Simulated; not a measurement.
Start of a relaxation of rock-salt TiN (0 0 1) on zinc-blende InAs (0 0 1) (film strained to the substrate, faces as cut), prepared with a machine-learned potential:

```xyz
35
Lattice="4.3739 0.0000 -0.0074 0.0000 4.3739 0.0029 -1.8748 -1.4376 30.4778" Properties=species:S:1:pos:R:3 pbc="T T T"
As    -0.0466     2.2079     4.1942
As     2.1168     0.0745     1.0588
As    -0.0136     2.1944    10.4382
As     2.1719     0.0073     7.3032
As     0.0996     2.1953    16.7709
As     2.1909     0.0094    13.5827
In    -0.0183     0.0124     5.7342
In     2.1281     2.2618     2.6184
In    -0.0098     0.0071    12.0124
In     2.1710     2.1926     8.8640
In     2.2555     2.1961    15.1774
N     -0.7719     0.0146    20.9326
N      1.3839     2.2004    20.9590
N      1.4233     0.0143    18.9662
N     -0.8570     2.2029    18.9826
N     -0.7731     0.0160    25.1085
N      1.4211     2.1932    25.1100
N      1.4111     0.0119    23.0518
N     -0.7814     2.2027    23.0579
N     -0.8074     0.0586    29.1745
N      1.5000     2.1389    29.1643
N      1.4070    -0.0156    27.2195
N     -0.7423     2.2073    27.2210
Ti     1.4104     0.0133    20.9619
Ti    -0.7940     2.2012    20.9955
Ti    -0.7263     0.0155    18.8814
Ti     1.3599     2.2007    18.9284
Ti     1.4153     0.0072    25.1095
Ti    -0.7679     2.2001    25.1235
Ti    -0.7767     0.0150    23.0481
Ti     1.4059     2.1993    23.0532
Ti     1.3961    -0.0466    29.2326
Ti    -0.7280     2.2171    29.2954
Ti    -0.7723     0.0109    27.1879
Ti     1.4289     2.1800    27.1804
```

Level of theory: PBE (plane waves to 420 eV, PAW). Scalar-relativistic, without spin–orbit coupling; the runs are not spin-polarised. Its k-point mesh 7×7×1, Fermi–Dirac width 0.05 eV.

Held fixed: cell quantities a, b, gamma; free forces relaxed under 0.04 eV/Å.

What does it relax into, and how much energy is released?

The energy falls by 0.743 eV, and the end has space group P1.

```xyz
35
Lattice="4.3708 -0.0006 -0.1666 -0.0008 4.3738 -0.0349 -2.9808 -1.7014 31.2824" Properties=species:S:1:pos:R:3 pbc="T T T"
As    -0.4132     1.9072     4.4174
As     1.6106    -0.2809     1.2761
As    -0.1582     1.9721    10.5824
As     1.8972    -0.2428     7.4353
As     0.0849     2.0057    16.7438
As     2.1558    -0.1879    13.6009
In    -0.3494    -0.2679     5.9731
In     1.7131     1.9228     2.7666
In    -0.0896    -0.2023    12.1455
In     1.9668     1.9570     8.9584
In     2.2108     2.0126    15.1512
N     -1.8195    -0.1446    21.5218
N      0.3654     2.0426    21.4424
N      0.2971    -0.1594    19.4272
N     -1.9093     2.0257    19.4606
N     -1.6567    -0.1108    25.7384
N      0.5286     2.0763    25.6386
N      0.4478    -0.1263    23.5832
N     -1.7380     2.0590    23.6398
N     -1.4950    -0.0447    29.9206
N      0.6935     2.0775    29.7871
N      0.6123    -0.0982    27.7984
N     -1.5736     2.0926    27.8414
Ti     0.3672    -0.1455    21.4543
Ti    -1.8204     2.0425    21.5502
Ti    -1.8981    -0.1593    19.5458
Ti     0.2861     2.0249    19.3096
Ti     0.5299    -0.1141    25.6858
Ti    -1.6576     2.0793    25.7092
Ti    -1.7376    -0.1273    23.6439
Ti     0.4463     2.0575    23.5595
Ti     0.6894    -0.0721    29.7731
Ti    -1.4928     2.0943    29.9781
Ti    -1.5740    -0.0930    27.8455
Ti     0.6098     2.0852    27.7491
```
